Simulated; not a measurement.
# Band gap of wurtzite BN (high-pressure phase) at several levels of theory

No measured value is used here.

| level (code) | value (eV) | cell (Å³/atom) |
|---|---|---|
| LDA | 4.99 (indirect) | 5.85 |
| PBE | 5.22 (indirect) | 5.85 |
| PBEsol | 4.99 (indirect) | 5.85 |
| PBE-D3(BJ) | 5.20 | 5.88 |
| r²SCAN | 5.77 (indirect) | 5.85 |
| B3LYP (VWN-RPA form) | 7.28 (indirect) | 5.85 |
| Hartree–Fock | (withheld) | 5.85 |
| G0W0@HSE06 | (withheld) | 5.91 |

Question: Complete the blanks.

Answer: 
- Hartree–Fock, value (eV): 14.46 (indirect)
- G0W0@HSE06, value (eV): 7.72 ± 0.003 (indirect)

Computed values are for a static lattice.  A ± on a computed value is a rough bar: the spread of its extrapolation, a floor set from checks against published values, or a statistical error. PBE-D3(BJ): the gap is read on the k mesh or supercell of the run alone and can be too large. G0W0@HSE06: GW on a hybrid start was not checked against another program. Values are at published cells, a slightly larger one for G0W0@HSE06 than for the other levels; PBE-D3(BJ) is at the level's own relaxed cell. Cutoffs and k meshes differ between the levels. The program's density-functional and Hartree–Fock values are scalar-relativistic unless marked +SOC, with PAW data made under PBE.
